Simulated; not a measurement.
Start from a 16-atom supercell of ZnTe in the zinc blende structure (space group F-43m, No. 216) at its relaxed geometry.

```
CELL_PARAMETERS angstrom
      0.00000     6.17910     6.17910
      6.17910     0.00000     6.17910
      6.17910     6.17910     0.00000
ATOMIC_POSITIONS crystal
  Te 0.37500 0.37500 0.37500
  Te 0.37500 0.37500 0.87500
  Te 0.37500 0.87500 0.37500
  Te 0.37500 0.87500 0.87500
  Te 0.87500 0.37500 0.37500
  Te 0.87500 0.37500 0.87500
  Te 0.87500 0.87500 0.37500
  Te 0.87500 0.87500 0.87500
  Zn 0.00000 0.00000 0.00000
  Zn 0.00000 0.00000 0.50000
  Zn 0.00000 0.50000 0.00000
  Zn 0.00000 0.50000 0.50000
  Zn 0.50000 0.00000 0.00000
  Zn 0.50000 0.00000 0.50000
  Zn 0.50000 0.50000 0.00000
  Zn 0.50000 0.50000 0.50000
```

Method: PBE (PAW; 420 eV plane waves; spin-orbit coupling left out).

For the base:

| Item | Result |
|---|---|
| Mean distance from the defect site to its nearest host atoms | 2.68 Å |
| Pressure | 0.0 GPa |

The change: a neutral Pb on a Te site, atoms relaxed at fixed cell, starting from a slightly rattled geometry.

Tabulated Pauling electronegativity and covalent radius: Te 2.10, 1.38 Å; Pb 2.33, 1.46 Å.

### Question
How does this affect the mean distance from the defect site to its nearest host atoms?

### Answer
The mean distance from the defect site to its nearest host atoms increases by 0.03 Å, from 2.68 Å to 2.71 Å.

### Question
What does the calculation give for the pressure after the change?

### Answer
The pressure goes from zero to 0.5 GPa.

### Question
How does this affect the largest displacement of a host atom from its site in the perfect cell?

### Answer
The largest displacement of a host atom from its site in the perfect cell comes out as 0.04 Å.

The magnetic state is the one reached from the starting moments; the real material's order can differ, and small cells can't hold many antiferromagnetic ones. The cell is small, so the values are those of an ordered compound at a high defect concentration; dilute-limit values will differ. A case with no gap was solved on a k-mesh chosen for an insulator, which is coarse for it. The defect cell is spin-polarised and ends with 0.3 μB, a fractional moment that hangs on the mesh and smearing.
